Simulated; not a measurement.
The parent structure is SnS₂ in the 2H-MoS2 type structure (space group P6_3/mmc, No. 194; a hypothetical phase, not in the database extracts checked; layered, stacked along the Cartesian z axis).

```
CELL_PARAMETERS angstrom
      3.58877     0.00000     0.00000
     -1.79438     3.10796     0.00000
      0.00000     0.00000    11.88899
ATOMIC_POSITIONS crystal
  Sn 0.33333 0.66667 0.25000
  Sn 0.66667 0.33333 0.75000
  S  0.33333 0.66667 0.61434
  S  0.66667 0.33333 0.11434
  S  0.66667 0.33333 0.38566
  S  0.33333 0.66667 0.88566
```

Computed with PBE-D3(BJ), without spin-orbit coupling, earlier PAW set.

One change was made to it. Results:

The density drops by 1.40 g/cm³ to 3.18 g/cm³; the c/a ratio increases by 0.999, from 3.313 to 4.312.

### Question
What was done to the base?
A. Sn → C
B. Sn → Zn
C. Sn → Si

### Answer
A, Sn → C. For comparison, the density in the other runs: Sn → Si gives 2.92 g/cm³; Sn → Zn gives 3.62 g/cm³.

Whether these cells are dynamically stable was not tested. As relaxed here, CS2, SiS2 and ZnS2 are hypothetical phases, not in the database extracts checked. All final runs are without spin polarisation. CS2 and ZnS2 changed shape or symmetry markedly on relaxing and may have left the parent's structure type.
